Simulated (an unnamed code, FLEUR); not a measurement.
An unnamed-code input for a self-consistent single point of SrMg3 (I4/mmm, 4 atoms in the cell) (DFT, PBEsol, plane waves, PAW files made with PBE):

Unnamed-code input:
```yaml
# SrMg3
crystal:
  lattice:
    - [-2.81647400, 2.81647400, 3.68195600]
    - [2.81647400, -2.81647400, 3.68195600]
    - [2.81647400, 2.81647400, -3.68195600]
  atoms:
    - { symbol: Sr, position: [0.00000000, 0.00000000, 0.00000000] }
    - { symbol: Mg, position: [0.50000000, 0.50000000, 0.00000000] }
    - { symbol: Mg, position: [0.25000000, 0.75000000, 0.50000000] }
    - { symbol: Mg, position: [0.75000000, 0.25000000, 0.50000000] }
kpoints:
  mp_grid: { grid: [7, 7, 7] }
hamiltonian:
  xc: pbesol
  pseudopotentials: { paw: { folder: ./paw }, kind: paw }
scf:
  occupations: { method: gaussian, width: 0.2 }
output:
  forces: true
  eigenvalues: true
  stress: true
```

Question: Write the same calculation as an input for FLEUR.

Answer: One input that does it (others would too):

Input of the input generator:

```
SrMg3
&input film=f /
-5.3223644971 5.3223644971 6.9578884429
5.3223644971 -5.3223644971 6.9578884429
5.3223644971 5.3223644971 -6.9578884429
1.0
1.0 1.0 1.0

4
38 0.0000000000 0.0000000000 0.0000000000
12 0.5000000000 0.5000000000 0.0000000000
12 0.2500000000 0.7500000000 0.5000000000
12 0.7500000000 0.2500000000 0.5000000000

&comp jspins=1 /
&exco xctyp='PBEs' /
&kpt div1=7 div2=7 div3=7 /
&end /
```

```xml
<?xml version="1.0" encoding="UTF-8" standalone="no"?>
<fleurInput fleurInputVersion="0.39">
   <comment>
      SrMg3                                                                                               
   </comment>
   <calculationSetup>
      <cutoffs Kmax="3.8" Gmax="15.2" GmaxXC="15.2" numbands="0"/>
      <scfLoop itmax="80" minDistance="0.00001" maxIterBroyd="40" imix="Anderson" alpha="0.05" precondParam="0.0" spinf="2.0"/>
      <coreElectrons ctail="T" frcor="F" kcrel="0" coretail_lmax="0"/>
      <xcFunctional name="PBEs" relativisticCorrections="F"/>
      <magnetism jspins="1"/>
      <soc l_soc="F" theta="0.0" phi="0.0" spav="F"/>
      <expertModes spex="0" secvar="F"/>
      <geometryOptimization l_f="T" forcealpha="1.0" forcemix="BFGS" epsdisp="0.00001" epsforce="0.00001"/>
      <ldaU l_linMix="F" mixParam="0.05" spinf="1.0"/>
   </calculationSetup>
   <cell>
      <bzIntegration valenceElectrons="40.0" mode="gauss" fermiSmearingEnergy="0.00734986">
         <kPointListSelection listName="default-1"/>
         <!-- k-points included here -->
         <xi:include xmlns:xi="http://www.w3.org/2001/XInclude" href="kpts.xml"> </xi:include>
      </bzIntegration>
      <!-- symmetry operations included here -->
      <xi:include xmlns:xi="http://www.w3.org/2001/XInclude" href="sym.xml"> </xi:include>
      <bulkLattice scale="1.0">
         <bravaisMatrix>
            <row-1>   -5.3223644970999997     5.3223644970999997     6.9578884428999999</row-1>
            <row-2>    5.3223644970999997    -5.3223644970999997     6.9578884428999999</row-2>
            <row-3>    5.3223644970999997     5.3223644970999997    -6.9578884428999999</row-3>
         </bravaisMatrix>
      </bulkLattice>
   </cell>
   <atomSpecies>
      <species name="Strontium (Sr)" element="Sr" atomicNumber="38">
         <mtSphere radius="2.63" gridPoints="925" logIncrement="0.014"/>
         <atomicCutoffs lmax="10" lnonsphr="8"/>
         <electronConfig flipSpins="F">
            <coreConfig>(1s1/2) (2s1/2) (2p1/2) (2p3/2) (3s1/2) (3p1/2) (3p3/2) (3d3/2) (3d5/2)</coreConfig>
            <valenceConfig>(4s1/2) (4p1/2) (4p3/2) (5s1/2)</valenceConfig>
         </electronConfig>
         <energyParameters s="5" p="5" d="4" f="4"/>
         <lo type="SCLO" l="0" n="4" eDeriv="0"/>
         <lo type="SCLO" l="1" n="4" eDeriv="0"/>
      </species>
      <species name="Magnesium (Mg)" element="Mg" atomicNumber="12">
         <mtSphere radius="2.63" gridPoints="925" logIncrement="0.013"/>
         <atomicCutoffs lmax="10" lnonsphr="8"/>
         <electronConfig flipSpins="F">
            <coreConfig>(1s1/2)</coreConfig>
            <valenceConfig>(2s1/2) (2p1/2) (2p3/2) (3s1/2)</valenceConfig>
         </electronConfig>
         <energyParameters s="3" p="3" d="3" f="4"/>
         <lo type="SCLO" l="0" n="2" eDeriv="0"/>
         <lo type="SCLO" l="1" n="2" eDeriv="0"/>
      </species>
   </atomSpecies>
   <atomGroups>
      <atomGroup species="Strontium (Sr)">
         <relPos label="                   1">.0000000000 .0000000000 .0000000000</relPos>
         <force calculate="T" relaxXYZ="TTT"/>
      </atomGroup>
      <atomGroup species="Magnesium (Mg)">
         <relPos label="                   2">1.000/2.000 1.000/2.000 .0000000000</relPos>
         <force calculate="T" relaxXYZ="TTT"/>
      </atomGroup>
      <atomGroup species="Magnesium (Mg)">
         <relPos label="                   3">1.000/4.000 -1.000/4.000 1.000/2.000</relPos>
         <relPos label="                   4">-1.000/4.000 1.000/4.000 1.000/2.000</relPos>
         <force calculate="T" relaxXYZ="TTT"/>
      </atomGroup>
   </atomGroups>
   <output dos="F" band="F" slice="F">
      <checks vchk="F" cdinf="F"/>
      <bandDOS minEnergy="-.5*Htr" maxEnergy="0.5*Htr" sigma="0.015" storeEVData="T"/>
      <vacuumDOS vacdos="F" integ="F" star="F" nstars="0" locx1="0.0" locy1="0.0" locx2="0.0" locy2="0.0" nstm="0" tworkf="0.0"/>
      <unfoldingBand unfoldBand="F" supercellX="1" supercellY="1" supercellZ="1"/>
      <plotting iplot="0" polar="F">
         <plot TwoD="T" vec1="  1.0  0.0  0.0" vec2="  0.0  1.0  0.0" vec3="  0.0  0.0  1.0" zero="  0.0  0.0  0.0" file="plot"/>
      </plotting>
      <chargeDensitySlicing numkpt="0" minEigenval="0.0" maxEigenval="0.0" nnne="0" pallst="F"/>
      <specialOutput eonly="F"/>
      <magneticCircularDichroism mcd="F" energyLo="-10.0" energyUp="0.0"/>
   </output>
  <!-- We include the file relax.xml here to enable relaxations (see documentation) -->
  <xi:include xmlns:xi="http://www.w3.org/2001/XInclude" href="relax.xml"> <xi:fallback/> </xi:include>
</fleurInput>
```

Basis, cutoffs, solver keys and any potentials are the target program's own. This input uses DFT, PBEsol, all-electron FLAPW (FLEUR), scalar-relativistic valence.

The starting cell comes from a database of computed structures (which also holds hypothetical and non-ambient phases and stackings), without a prior relaxation at this level. Its lattice was rescaled by a random factor within 2.5 % of one.
